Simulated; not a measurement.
# By hand: formation energy of SnSiGeC (Pmm2) from the elements

Subject: the formation energy of SnSiGeC (Pmm2) from the elements. Reaction: C (graphite) + Si (diamond) + Ge (diamond) + Sn (white tin) → SnSiGeC (Pmm2). A negative value means that the right-hand side lies lower. The value is per atom of the solid.

SnSiGeC (Pmm2), 4 atoms in the cell; this is a structure built by hand that this text hasn't matched to a measured one. Conventional cell: a = 3.218 Å, b = 3.985 Å, c = 5.588 Å, α = 90.00°, β = 90.00°, γ = 90.00°.

The program with PAW potentials; structures come from PBE+D3(BJ) relaxations, nuclei static, no net charge. The program runs with its PAW set soft_1. Other levels take these structures, unless marked own geometry. The lattices are those relaxed with PBE+D3(BJ), so at other levels the solids can be strained, which adds to the spread. A dispersion term (D3(BJ), or D4 for r2SCAN) was computed beside these levels and is taken off wherever the name lacks it. Space groups of crystals are read within 0.01 Å. The runs are scalar-relativistic, without spin-orbit coupling.

Total energies of the cells in eV, at zero smearing width. They compare only within one column; the weights balance every element.

```csv
cell,atoms,weight,PBE,r2SCAN+D4 (own geometry)
SnSiGeC (Pmm2),4,+4,-11204.17623,-11230.95691
C (graphite),4,−1,-1003.71747,-1006.96563
Si (diamond),2,−2,-1271.61463,-1278.37007
Ge (diamond),2,−2,-8589.96834,-8606.05240
Sn (white tin),2,−2,-12048.48180,-12077.43639
```

PBE: 4 × (-11204.17623) − (-1003.71747) − 2 × (-1271.61463) − 2 × (-8589.96834) − 2 × (-12048.48180) = 7.142 eV; dividing by 16 atoms gives 0.45 eV/atom.

r2SCAN+D4 (own geometry): 4 × (-11230.95691) − (-1006.96563) − 2 × (-1278.37007) − 2 × (-8606.05240) − 2 × (-12077.43639) = 6.856 eV; dividing by 16 atoms gives 0.43 eV/atom.

What follows from the PBE value: A formula unit of SnSiGeC has 4 atoms, so it forms with 0.4464 × 4 = 1.786 eV, or 172.3 kJ/mol at 96.485 kJ/mol per eV.
